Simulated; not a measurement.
Tetragonal perovskite PbTiO₃, treated with r²SCAN+SOC (plane waves, PAW).

Settings: plane-wave cutoff 560 eV, 10×10×8 k mesh (along the axes of the cell as run), Fermi–Dirac smearing 0.01 eV, PAW data made under PBE.

Response to compression and expansion:

Shape and atoms are relaxed at each volume.

| V (Å³/atom) | P (GPa) | direct gap at Γ (eV) | smallest gap on the k mesh (eV) | c (Å) |
|---|---|---|---|---|
| 12.758 | 1.79 | 3.612 | 2.040 | 4.277 |
| 13.024 | 0.88 | 3.621 | 2.083 | 4.394 |
| 13.289 | 0.00 | 3.625 | 2.127 | 4.505 |
| 13.555 | -0.87 | 3.624 | 2.171 | 4.611 |
| 13.821 | -1.74 | 3.622 | 2.218 | 4.707 |

The fundamental gap (2.13 eV at the equilibrium volume, with added k points) lies elsewhere than Γ–Γ.

Note: the bulk modulus comes from volumes at which shape and atoms were relaxed.

The program is a code for electronic structure.
